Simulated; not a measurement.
Amorphous Si$_{30}$N$_{44}$Ge$_{3}$, 77 atoms at 3.23 g/cm³, one PBE-relaxed geometry, zone centre. Methods: PBE, scalar-relativistic without spin-orbit coupling; r2SCAN, scalar-relativistic without spin-orbit coupling; HSE06, scalar-relativistic without spin-orbit coupling. Plane waves to 420 eV (r2SCAN 500 eV); exact exchange is cut at the cell's faces. The highest filled and the lowest empty level are both localised on a few atoms (band-tail or defect states), so the spacings below are between such states and are not the gap between the glass's spread-out bands. The higher rungs were started with moments on some atoms, which died out.

The cell was made by melting and quenching with the CHGNet potential and then relaxed with DFT. N atoms were pushed apart under 1.9 Å during the dynamics, to hinder bonds among them. The hot cell started wider than the set density and was brought back towards it in steps. It is the lowest in DFT energy of 2 quenches. It is a model cell: composition and starting density were chosen by hand, and all elements were melted together. No dispersion term was used. Its density started from a set value of 3.15 and ended at 3.23 g/cm³. Cooling (nominally 380 K/ps over its main leg) ran many orders faster than in experiment, which tends to leave more defects and strain. One small periodic cell is one sample of the glass; other quenches scatter about these values. Volume and shape were free in the relaxation. On a 2×2×2 Γ-centred mesh force components of up to 0.17 eV/Å stay, since the relaxation ran on the zone centre alone.

The relaxation ran on the zone centre alone. At PBE the level gap is 0.42 eV on a 2×2×2 Γ-centred mesh, and the spacing at the zone centre alone 0.55 eV.

Problem. What zone-centre spacing does r2SCAN give, roughly?

Solution. 0.69 eV (+0.14 eV against PBE).

Problem. What zone-centre spacing does HSE06 give, roughly?

Solution. 1.45 eV (+0.90 eV against PBE).

The highest filled and the lowest empty state spread over these numbers of atoms (participation numbers): PBE: 5.3 and 6.9; r2SCAN: 4.8 and 6.4; HSE06: 4.4 and 5.8.
